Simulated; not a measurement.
Start from ZrO$_{2}$ (space group Pca2_1, No. 29; a = 5.2566 Å, b = 5.0501 Å, c = 5.0704 Å).

The values are results of an electronic-structure code, PBEsol, PAW, cutoff 420 eV, no SOC, not measurements.

Base values:

| Item | Result |
|---|---|
| Density | 6.08 g/cm³ |
| Band gap | 3.86 eV |

Now apply this change: every O is replaced by F, then cell and atoms are relaxed.

Q: What happens to the density?

A: The density decreases by 0.88 g/cm³ (6.08 g/cm³ → 5.20 g/cm³).

Q: Estimate the effect on the gap character.

A: The gap character comes out as indirect, Y–Γ (25 % along) → Γ.

Q: What happens to the band gap?

A: The band gap decreases by 3.68 eV (3.86 eV → 0.18 eV).

No phonon test of stability was made. As relaxed here, ZrF2 is a hypothetical phase, not in the database extracts checked. ZrF2 (to Pbcn) changed shape or symmetry markedly on relaxing and may have left the parent's structure type. This is not the structure that ZrO2 has at room temperature and ambient pressure. Both compounds were run without spin polarisation, so magnetic order was not tried for ZrF2, whose Zr keeps d electrons. The small gap of ZrF2 can change with spin and with the level of theory. Labels are those of the standard path for the cell's own space group.
